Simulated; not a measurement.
Cost and result by functional for the adsorption energy of OH on the 1x1 (101) surface of anatase TiO2 (cut with top plane O), one in a 2x1 cell, started at the site 'top O', in the program (plane waves, PAW). Single points on the PBE structure, on one kind of machine; costs are rough ratios of the slab run's core time (references not counted) to the cheapest single point. r2SCAN's cost holds its higher cutoff (500 against 420 eV). Differences are taken against r2SCAN for comparison alone: no measured value is at hand, so the table doesn't rank accuracy. The points keep PBE's geometry, so the relaxation of a polaron and the settling of charge on one site are left out.

Slab: 38 atoms, 9.4 Å thick at the start under the adsorbate (thin: gaps and levels are the slab's own); k 3x4x1, smearing 0.01 eV, dipole-corrected; 14 atoms held, the rest relaxed; no symmetry held; spin-polarised, ending with about 1.0 μB a cell; orders that need a larger cell were not tried, no spin-orbit, no U, no dispersion correction. At the end it is bonded to Ti. In PBE this state lies 0.06 eV over the lowest of the starts that converged ('top O #2'). These notes are the PBE run's. r2SCAN: The program's check for a lower electronic state was not made. Adsorption energies are against H2O(g) − ½ H2(g). A negative adsorption energy means that the adsorbate is more stable on the surface than in its reference.

```csv
functional,relative cost,adsorption energy (eV),less r2SCAN (eV)
RPBE,1,2.46,0.29
r2SCAN,2,2.17,0.00
PBE (the relaxed run's value),–,2.35,0.18
```

The values span 0.29 eV, while the single points' costs differ by a factor of roughly 2. Differences are of unrounded values.

The program is a first-principles code.
